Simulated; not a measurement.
## Several settings converged on Nb (Im-3m, 1 atom in the cell)

```
Nb
1.0
   -1.65825     1.65825     1.65825
    1.65825    -1.65825     1.65825
    1.65825     1.65825    -1.65825
Nb
1
Direct
  0.00000   0.00000   0.00000
```

Base method: PBE, PAW files (plane waves).

Base settings: basis.ecutwfc = 420 eV; kpoints.mp_grid.grid = 14 14 14; hamiltonian.xc = pbe; hamiltonian.pseudopotentials = {kind: paw} (the program's default PAW files); scf.occupations.method = fermi_dirac; scf.occupations.width = 0.1 eV.

The count of work is k-points × plane waves × bands × iterations; it is no time. 

**The width of Fermi-Dirac smearing**

In this ladder: kpoints.mp_grid.grid = 23 23 23.

Narrow widths need finer meshes than wide ones, so the last steps can hold mesh noise.

Only quantities that move along the ladder and can be compared are tabulated; pressure is left out, as mesh noise rules it at narrow widths, and so are forces, which are zero by symmetry.

```tsv
scf.occupations.width	free energy less the last step's (meV/atom)	energy extrapolated to zero width less the last step's (meV/atom)
1 eV	-1800.31	-65.38
0.5 eV	-480.34	-40.36
0.3 eV	-187.01	-19.21
0.2 eV	-86.21	-7.00
0.1 eV	-18.35	-0.27
0.05 eV	0.00	0.00
```

Widest scf.occupations.width that holds the energy extrapolated to zero width within 2 meV/atom of the last step, with all finer ones: 0.1 eV; the step before is off by 7.0 meV/atom.

Widest scf.occupations.width that holds the free energy within 5 meV/atom: not settled: the last two steps still differ by 18 meV/atom, over half the tolerance, so the ladder does not show it.

The extrapolation to zero width removes most of the smearing's effect on the energy.

**The width of Methfessel-Paxton smearing**

In this ladder: kpoints.mp_grid.grid = 23 23 23; scf.occupations.method = methfessel_paxton.

Narrow widths need finer meshes than wide ones, so the last steps can hold mesh noise.

Only quantities that move along the ladder and can be compared are tabulated; pressure is left out, as mesh noise rules it at narrow widths, and so are forces, which are zero by symmetry.

| scf.occupations.width | free energy less the last step's (meV/atom) |
|---|---|
| 1 eV | -25.91 |
| 0.5 eV | -4.64 |
| 0.3 eV | 0.25 |
| 0.2 eV | 0.34 |
| 0.1 eV | 0.09 |
| 0.05 eV | 0.00 |

Widest scf.occupations.width that holds the free energy within 2 meV/atom of the last step, with all finer ones: 0.3 eV; the step before is off by 4.6 meV/atom.

**The mesh under tetrahedron occupations**

In this ladder: scf.occupations.method = tetrahedron; scf.occupations.width = default.

Only quantities that move along the ladder and can be compared are tabulated.

| kpoints.mp_grid.grid | free energy less the last step's (meV/atom) | pressure (GPa) | count of work / last |
|---|---|---|---|
| 6 6 6 | -71.56 | -3.23 | 0.018 |
| 7 7 7 | -52.44 | -1.72 | 0.022 |
| 9 9 9 | -8.71 | -1.25 | 0.039 |
| 11 11 11 | -5.77 | -0.96 | 0.062 |
| 14 14 14 | -0.20 | -1.00 | 0.12 |
| 17 17 17 | -0.49 | -1.05 | 0.18 |
| 21 21 21 | 0.20 | -1.01 | 0.32 |
| 26 26 26 | -0.17 | -1.03 | 0.57 |
| 32 32 32 | 0.00 | -1.03 | 1.0 |

Coarsest kpoints.mp_grid.grid that holds the pressure within 0.5 GPa of the last step, with all finer ones: 9 9 9, at 0.039 of the last step's count of work; the step before is off by 0.69 GPa.

Coarsest kpoints.mp_grid.grid that holds the free energy within 1 meV/atom of the last step, with all finer ones: 14 14 14, at 0.12 of the last step's count of work; the step before is off by 5.8 meV/atom.

On the base run: the starting cell has typed, rounded lattice constants, without a prior relaxation at this level. Its lattice was rescaled by up to half a per cent. Spin polarisation is off. The program's pressure includes its estimate of the finite-basis (Pulay) stress.

Left out of this page: 4 runs of the series outside the window shown, repeating another row's setting, or not comparable.

Keys are those of the program.
